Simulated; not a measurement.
Structure of amorphous IGZO (In$_{8}$Ga$_{8}$Zn$_{8}$O$_{32}$) (periodic cell):

```
GaInZnO4
1.0
    8.83320    -0.11931    -0.24352
   -0.11931     9.38737    -0.03850
   -0.24352    -0.03850     9.00533
In Ga Zn O
8 8 8 32
Direct
  0.94159   0.78015   0.31753
  0.84831   0.09604   0.12918
  0.02507   0.46253   0.06725
  0.59981   0.34312   0.90348
  0.64866   0.74983   0.05400
  0.31794   0.87819   0.14877
  0.36596   0.65888   0.84301
  0.76078   0.44130   0.37338
  0.43029   0.03942   0.85509
  0.00742   0.82313   0.93717
  0.74059   0.64541   0.68774
  0.25368   0.31466   0.67936
  0.10618   0.64095   0.62758
  0.81690   0.10378   0.46535
  0.88730   0.36300   0.72626
  0.41793   0.08393   0.51750
  0.49969   0.20338   0.23923
  0.48055   0.51690   0.54478
  0.15392   0.16508   0.32315
  0.12523   0.17096   0.95608
  0.41995   0.50908   0.15861
  0.11465   0.94145   0.62611
  0.78006   0.00241   0.78706
  0.58355   0.80317   0.43757
  0.72212   0.20810   0.27956
  0.94109   0.55513   0.69746
  0.33141   0.97702   0.66411
  0.52095   0.43512   0.35766
  0.35725   0.05280   0.30857
  0.08468   0.28510   0.78136
  0.27668   0.51859   0.65434
  0.54960   0.56344   0.97084
  0.97546   0.03480   0.34314
  0.47408   0.73498   0.24702
  0.28500   0.04818   0.99552
  0.76828   0.67927   0.47213
  0.90652   0.99589   0.62602
  0.86882   0.29607   0.52766
  0.27831   0.24078   0.49195
  0.42789   0.23591   0.76075
  0.89115   0.55869   0.22417
  0.05633   0.25240   0.14860
  0.45208   0.31423   0.07488
  0.76588   0.88403   0.19461
  0.66639   0.44630   0.69374
  0.14519   0.77394   0.79241
  0.08959   0.79768   0.12890
  0.95692   0.01721   0.94453
  0.53074   0.70319   0.64596
  0.84427   0.35431   0.93224
  0.80440   0.76610   0.86239
  0.23519   0.54987   0.02198
  0.11977   0.76767   0.47806
  0.64047   0.09342   0.90776
  0.45857   0.84628   0.94679
  0.61627   0.01644   0.50634
```

Methods: PBE, scalar-relativistic without spin-orbit coupling; r2SCAN, scalar-relativistic without spin-orbit coupling; HSE06, scalar-relativistic without spin-orbit coupling. Neutral PBE cell, which sets geometry, pressure and energy: sampling: a 2×2×2 Γ-centred mesh; Fermi-Dirac width 0.02 eV; no spin polarisation. Exact exchange is cut at the faces of this 9 Å cell, which leaves hybrid gaps a finite-size error.

The cell was made by melting and quenching with the CHGNet potential and then relaxed with DFT. O atoms were pushed apart during the dynamics, to hinder bonds among them. The hot cell started wider than the set density and was brought back towards it in steps. It is the lowest in DFT energy of 2 quenches. It is a model cell: composition and starting density were chosen by hand, and all elements were melted together. No dispersion term was used. Cooling ran many orders faster than in experiment, which tends to leave more defects and strain. A cell of this size samples the disorder only roughly. Volume and shape were free in the relaxation.

Give the pressure, the energy against reference phases and the spacing of the highest filled and lowest empty levels.


```json
{
  "Pressure on a 2×2×2 Γ-centred mesh": "0.05 GPa",
  "Largest force and stress component on that mesh (the relaxation ran on the zone centre alone)": "0.12 eV/Å and 0.2 GPa",
  "Energy relative to spinel ZnGa2O4 + bixbyite In2O3 + wurtzite ZnO (lowest mix at this level among the phases computed, not always the ambient ones)": "0.188 eV/atom",
  "Level gap on a 2×2×2 Γ-centred mesh (PBE)": "0.39 eV",
  "Level gap at the zone centre (PBE)": "0.48 eV",
  "Level gap at the zone centre (r2SCAN)": "0.81 eV",
  "Level gap at the zone centre (HSE06)": "1.85 eV",
  "Distance between the nearest levels spread over more than a fifth of the atoms or a third of the atoms of their main element (six at least) (PBE, zone centre)": "0.93 eV"
}
```

At PBE and the zone centre, how localised are the states just below and above the Fermi level (participation number: the atoms over which a state spreads)?

The highest filled state is spread over 5.6 atoms' worth, largest on O43, with weights by element (charge in smoothed Voronoi cells) O 0.84, Zn 0.13, In 0.02. The lowest empty state is spread over 49.4 atoms' worth, largest on O43, with weights by element (charge in smoothed Voronoi cells) O 0.52, In 0.21, Zn 0.15.

At PBE the levels at the filled edge of the gap are localised (band-tail or defect states), and the nearest spread-out levels lie 0.9 eV apart at the zone centre.

Neighbours within In-In 3.12 Å, In-Ga 2.90 Å, In-Zn 2.90 Å, In-O 2.76 Å, Ga-Ga 2.68 Å, Ga-Zn 2.68 Å, Ga-O 2.30 Å, Zn-Zn 2.68 Å, Zn-O 2.56 Å, O-O 1.58 Å count as bonded. Two cations that share two anions don't count as bonded, nor two that share one unless they lie closer than In-In 3.04 Å, In-Ga 2.82 Å, In-Zn 2.82 Å, Ga-Ga 2.61 Å, Ga-Zn 2.61 Å, Zn-Zn 2.61 Å.
